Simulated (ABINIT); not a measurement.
# Relaxation of cell and atoms of Sc (Fm-3m, 1 atom in the cell) at several settings

```xyz
1
Lattice="0.0000 2.2600 2.2600 2.2600 0.0000 2.2600 2.2600 2.2600 0.0000" Properties=species:S:1:pos:R:3 pbc="T T T"
Sc     0.0000     0.0000     0.0000
```

Base: PBEsol, PAW (JTH v2.0 PBE PAW, files made for PBE) (ABINIT). Its settings: pseudos = [Sc.GGA_PBE-JTH.xml]; ecut = 30 Ha; pawecutdg = 60 Ha; pawxcdev = 0; ixc = -116133; occopt = 7; tsmear = 0.1 eV; ngkpt = 9 9 9; nshiftk = 1; shiftk = 0 0 0; potentials = JTH v2.0 PBE PAW; nband = 11; kptopt = 1; nstep = 100; tolvrs = 1e-10. Starting volume 23.09 Å³ per atom.

Each line gives the change from the base single point and the result:

- ionmov: default → 2; ntime: default → 40; tolmxf: default → 5e-05 Ha/bohr; optcell: default → 2; dilatmx: default → 1.08; ecutsm: default → 0.5 Ha: pressure 0.00 GPa; final cell a = b = c = 3.218 Å, α = β = γ = 60.00°; final volume per atom 23.56 Å³; relaxation steps 4; free energy against the base single point -1.7 meV/atom.
- ecut: 30 Ha → 18 Ha; pawecutdg: 60 Ha → 36 Ha; ionmov: default → 2; ntime: default → 40; tolmxf: default → 5e-05 Ha/bohr; optcell: default → 2; dilatmx: default → 1.08; ecutsm: default → 0.5 Ha: pressure 0.00 GPa; final cell a = 3.2177 Å, b = 3.2177 Å, c = 3.2177 Å, α = 60.00°, β = 60.00°, γ = 60.00°; final volume per atom 23.56 Å³; relaxation steps 4; free energy against the base single point 5.4 meV/atom (the base ran at 30 Ha, so the rise comes from the lower cutoff, not from the relaxation).

Scandium is hcp at ambient conditions; the cell here is fcc. The starting cell comes from a database of published, mostly measured structures (it also holds non-ambient and calculated ones), without a prior relaxation at this level. The potentials were made for another functional than the one used.

Left out of this page: 1 run of the series failed or unconverged.
